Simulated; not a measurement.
Consider the surface energy of the TaAs(001) slab, the mean of its two faces. Reaction: 4 TaAs (I4₁md) → cell A.

Cell A: a slab of TaAs (I4₁md) cut along (001), 8 atoms, square cell of 3.46 Å (12.0 Å²), symmetry Pmm2 within 0.02 Å, 9.7 Å thick under 16 Å of vacuum, in-plane vectors held at the crystal's; planes from bottom to top: (Ta | As) × 4, its two faces unlike (dipole correction applied); all atoms within 0.5 Å of the crystal's sites, in a cell too small to show a reconstruction; spin state with PBE: net moment 1.1 μB a cell, k-point mesh 9×9×1.
```
CELL_PARAMETERS angstrom
      3.46241     0.00000     0.00000
      0.00000     3.46241     0.00000
      0.00000     0.00000    25.77899
ATOMIC_POSITIONS crystal
  Ta 0.49785 0.00630 0.31602
  Ta 0.49811 0.50630 0.65215
  Ta 0.99801 0.50629 0.53710
  Ta 0.99801 0.00630 0.42279
  As 0.49802 0.00630 0.57578
  As 0.99786 0.50629 0.34495
  As 0.49801 0.50629 0.46094
  As 0.99809 0.00630 0.69295
```

Reference: TaAs (I4₁md), 4 atoms in the cell, the relaxed perfect crystal repeated, atoms not moved again, k-point mesh 9×9×5 on the run's own vectors.

Plane-wave PAW calculations with the program, its PAW set soft_1, cutoff 420 eV. The structures are at rest with PBE, within the held lattices. Neutral cells; Fermi-Dirac smearing of at most 0.05 eV in the solids, energies taken to zero width. A dispersion term (D3(BJ), or D4 for r2SCAN) was computed beside these levels and is taken off wherever the name lacks it. Static lattices, no vibrational contributions. No structure search was made; lower ones may exist. The runs are scalar-relativistic, without spin-orbit coupling. Spin states are those reached from the starting moments, not proven ground states. Values are for these cell sizes.

Q: Give the value at the level PBE.

A: 2.09 J/m², for 4 TaAs (I4₁md) → cell A.
